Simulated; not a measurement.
MgSe (F-43m, No. 216, 2 atoms in the cell; start mp-13031; another space group than a measured phase of this formula), treated with G0W0@PBEsol (hard PAW, contour deformation, complete-basis limit).

Run with largest k mesh 10×10×10 (not extrapolated in the mesh).

Cell (relaxed with PBEsol):

```cif
data_MgSe
_chemical_formula_sum 'Mg1 Se1'
_space_group_name_H-M_alt 'P 1'
_space_group_IT_number 1
_cell_length_a 4.19870
_cell_length_b 4.19870
_cell_length_c 4.19870
_cell_angle_alpha 60.000
_cell_angle_beta 60.000
_cell_angle_gamma 60.000
loop_
_space_group_symop_operation_xyz
  'x, y, z'
loop_
_atom_site_label
_atom_site_type_symbol
_atom_site_fract_x
_atom_site_fract_y
_atom_site_fract_z
_atom_site_occupancy
Mg1 Mg 0.00000 0.00000 0.00000 1
Se1 Se 0.75000 0.75000 0.75000 1
```

Q: Predict the band gap.

A: 
- band gap: 4.14 eV (direct)

Note: the gap holds a correction of +0.14 eV to the complete basis.

Spin–orbit coupling is not included.

Static lattice: no zero-point or thermal effects.

A start named mp-… is a Materials Project structure, which need not be a measured phase.

The program is a first-principles code.
